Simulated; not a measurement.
A structure of GaS on SnS2 (SnS2 octahedral (1T); layers strained to one cell) off equilibrium:

```yaml
crystal:
  lattice:
    - [3.66429, 0.00000, 0.00000]
    - [-1.83214, 3.17337, 0.00000]
    - [0.00000, 0.00000, 28.70000]
  atoms:
    - { symbol: S, position: [0.66667, 0.33333, 0.31359] }
    - { symbol: Sn, position: [0.00000, 0.00000, 0.36516] }
    - { symbol: S, position: [0.33333, 0.66667, 0.41672] }
    - { symbol: S, position: [0.66667, 0.33333, 0.52474] }
    - { symbol: Ga, position: [0.00000, 0.00000, 0.56272] }
    - { symbol: Ga, position: [0.00000, 0.00000, 0.64843] }
    - { symbol: S, position: [0.66667, 0.33333, 0.68641] }
```

Method: PBE+D3(BJ) (plane waves to 420 eV, PAW). No spin–orbit coupling. Its k-point mesh 9×9×1, Fermi–Dirac width 0.01 eV. A dipole correction is on.

Problem. What forces act on the atoms (eV/Å, in the order given)?

Solution. 
```
atom     Fx     Fy      Fz
----  -----  -----  ------
S1    0.000  0.000  -0.038
Sn2   0.000  0.000   0.027
S3    0.000  0.000   0.056
S4    0.000  0.000   0.262
Ga5   0.000  0.000  -0.240
Ga6   0.000  0.000   0.197
S7    0.000  0.000  -0.263
```
